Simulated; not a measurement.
The reference is a 15-atom supercell of LaAlO3 in the cubic perovskite structure (space group Pm-3m, No. 221; a = 3.787 Å) at its relaxed geometry.

Method: r2SCAN (plane waves to 500 eV, PAW, without spin-orbit coupling).

Base values:

Pressure: 0.0 GPa

The change: one Li atom is added in an open site, starting 1.64 Å from the nearest host atom, atoms relaxed at fixed cell, starting from a slightly rattled geometry.

Predict the new final site of the added atom.

The final site of the added atom is 4 O at 1.86 Å (square planar).

Predict the new pressure.

The pressure goes from zero to 11.7 GPa.

What happens to the largest displacement of a host atom from its site in the perfect cell?

The largest displacement of a host atom from its site in the perfect cell comes out as 0.39 Å.

The magnetic state is the one reached from the starting moments; the real material's order can differ, and small cells can't hold many antiferromagnetic ones. The cell is small, so the values are those of an ordered compound at a high defect concentration; dilute-limit values will differ. A case with no gap was solved on a k-mesh chosen for an insulator, which is coarse for it. Seeded moments were not kept for Li interstitial (started 1.64 Å from the nearest host atom). Many cubic perovskites are stable only at high temperature; tilts and polar distortions were not tested. The defect cell is spin-polarised and ends with 0.3 μB, a fractional moment that hangs on the mesh and smearing.

The program is a quantum-chemistry and plane-wave code.
